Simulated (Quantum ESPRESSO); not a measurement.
Quantum ESPRESSO run on Mg3Sb2 (P-3m1, 5 atoms in the cell): self-consistent single point.

Level of theory: LDA (PZ), GBRV 1.5 ultrasoft (LDA) pseudopotentials (plane waves; Quantum ESPRESSO).

```yaml
crystal:
  lattice:
    - [4.50256, 0.00000, 0.00000]
    - [-2.25128, 3.89933, 0.00000]
    - [0.00000, 0.00000, 7.13391]
  atoms:
    - { symbol: Mg, position: [0.00000, 0.00000, 0.00000] }
    - { symbol: Mg, position: [0.33333, 0.66667, 0.36662] }
    - { symbol: Mg, position: [0.66667, 0.33333, 0.63338] }
    - { symbol: Sb, position: [0.33333, 0.66667, 0.77187] }
    - { symbol: Sb, position: [0.66667, 0.33333, 0.22813] }
```

Reference input (self-consistent single point, DFT, PBE, plane waves, GBRV 1.5 ultrasoft (PBE) pseudopotentials): ecutwfc = 40 Ry; ecutrho = 200 Ry; occupations = smearing; smearing = fd; degauss = 0.0036749 Ry; potentials = {Mg: mg_pbe_v1.4.uspp.F.UPF, Sb: sb_pbe_v1.4.uspp.F.UPF}; K_POINTS = automatic 7 7 4 0 0 0; conv_thr = 1e-11 Ry. This run's input differs from it in these lines:

```diff
@@ -23,4 +23,4 @@
 ATOMIC_SPECIES
-Mg    24.3050  mg_pbe_v1.4.uspp.F.UPF
-Sb   121.7600  sb_pbe_v1.4.uspp.F.UPF
+Mg    24.3050  mg_lda_v1.4.uspp.F.UPF
+Sb   121.7600  sb_lda_v1.4.uspp.F.UPF
 ATOMIC_POSITIONS {crystal}
```

Log, with long lists cut:

```
     Self-consistent Calculation

     iteration #  1     ecut=    40.00 Ry     beta= 0.70

---- Real-time Memory Report at c_bands before calling an iterative solver
           185 MiB given to the printing process from OS
            93 MiB allocation reported by mallinfo(arena+hblkhd)
------------------

     total energy              =    -743.84477012 Ry
     estimated scf accuracy    <       2.18203388 Ry

     iteration #  2     ecut=    40.00 Ry     beta= 0.70

---- Real-time Memory Report at c_bands before calling an iterative solver
           255 MiB given to the printing process from OS
   [... lines left out ...]

---- Real-time Memory Report at c_bands before calling an iterative solver
           262 MiB given to the printing process from OS
           114 MiB allocation reported by mallinfo(arena+hblkhd)
------------------

     total energy              =    -744.47293165 Ry
     estimated scf accuracy    <          2.0E-11 Ry

     iteration # 11     ecut=    40.00 Ry     beta= 0.70

---- Real-time Memory Report at c_bands before calling an iterative solver
           262 MiB given to the printing process from OS
           114 MiB allocation reported by mallinfo(arena+hblkhd)
------------------
     End of self-consistent calculation

     the Fermi energy is     7.5959 ev

!    total energy              =    -744.47293165 Ry
     estimated scf accuracy    <          1.4E-13 Ry
     smearing contrib. (-TS)   =      -0.00005833 Ry
     internal energy E=F+TS    =    -744.47287332 Ry

     convergence has been achieved in  11 iterations

     Forces acting on atoms (cartesian axes, Ry/au):

     atom    1 type  1   force =     0.00000000    0.00000000    0.00000000
     atom    2 type  1   force =    -0.00000000   -0.00000000    0.00047488
     atom    3 type  1   force =     0.00000000    0.00000000   -0.00047488
     atom    4 type  2   force =    -0.00000000   -0.00000000    0.00568220
     atom    5 type  2   force =     0.00000000    0.00000000   -0.00568220

     Total force =     0.008064     Total SCF correction =     0.000001

          total   stress  (Ry/bohr**3)                   (kbar)     P=       -0.67
  -0.00000133  -0.00000000   0.00000000           -0.20       -0.00        0.00
  -0.00000000  -0.00000133   0.00000000           -0.00       -0.20        0.00
   0.00000000   0.00000000  -0.00001110            0.00        0.00       -1.63

   JOB DONE.
```

The run converged in 11 iterations. Against the reference run the pressure goes from 3.10 to -0.07 GPa and the largest force goes from 0.253 to 0.146 eV/Å.

The starting cell comes from a database of computed structures (which also holds hypothetical and non-ambient phases and stackings), without a prior relaxation at this level. Its lattice was rescaled by a random factor within 2.5 % of one. The run gives no clean gap (levels at the Fermi energy touch, overlap or are partly filled at this smearing), which alone does not show that the compound is a metal.

Cost on one core of a shared machine: roughly 40 s.
